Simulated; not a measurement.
# K2S, pressure series

The parent structure is K$_{2}$S in the anti-fluorite structure (space group Fm-3m, No. 225; a = 7.3360 Å).

Cell and atoms are relaxed at each pressure.

The values are results of PBEsol/PAW, no SOC, not measurements.

```tsv
pressure (GPa)	volume per atom (Å³/atom)
-1	34.819
0	32.900
0.3	32.431
0.7	31.850
1.5	30.827
3	29.307
5	27.736
7.5	?
10	25.036
```

Task: Fit the third-order Birch–Murnaghan form P(V) = (3B₀/2)[(V₀/V)^(7/3) − (V₀/V)^(5/3)]·[1 + (3/4)(B₀′ − 4)((V₀/V)^(2/3) − 1)] (squares taken in P) to the rows shown and predict the withheld row.

Result: Least squares on the printed values gives V₀ = 32.903 Å³/atom, B₀ = 20.1 GPa, B₀′ = 4.3; this predicts 26.223 Å³/atom, and the run gives 26.226 Å³/atom, 0.003 higher.

Load acts through the strain it causes; cell and atoms are relaxed under it. No phonon test of stability was made. No other phases were tried under pressure.
